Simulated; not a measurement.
TaC: response to strain and stress

Base system: TaC in the rock salt structure (space group Fm-3m, No. 225; relaxed with 0.1 eV smearing).

```
TaC
1.0
    0.00000     2.23115     2.23115
    2.23115     0.00000     2.23115
    2.23115     2.23115     0.00000
C Ta
1 1
Cartesian
  0.00000   0.00000   0.00000
  2.23115   2.23115   2.23115
```

Cartesian axes are those of the cell as printed.

Atoms relax in every strained cell; under biaxial strain the out-of-plane vector relaxes, under stress the whole cell.

The values are results of r2SCAN (PAW, no spin-orbit coupling), not measurements.

| case | pressure | shortest interatomic distance |
|---|---|---|
| base | 0.0 GPa | 2.231 Å |
| biaxial strain −3.51 %, plane normal [001] | 24.2 GPa | 2.153 Å |
| biaxial strain −0.66 %, plane normal [001] | 3.8 GPa | 2.216 Å |
| biaxial strain +1.73 %, plane normal [111] | -7.2 GPa | 2.248 Å |
| biaxial strain +4.61 %, plane normal [111] | -17.3 GPa | 2.278 Å |
| isotropic strain +1.74 % | -15.7 GPa | 2.270 Å |
| isotropic strain +5.07 % | -36.8 GPa | 2.344 Å |
| uniaxial strain ε_zz = −4.29 % | 17.8 GPa | 2.135 Å |
| 8 GPa uniaxial compression along x | – | 2.208 Å |
| 5 GPa uniaxial tension along z | – | 2.229 Å |

Relaxations keep the symmetry that start and load share; stability was not tested. So far from ambient conditions the real material may have changed phase.
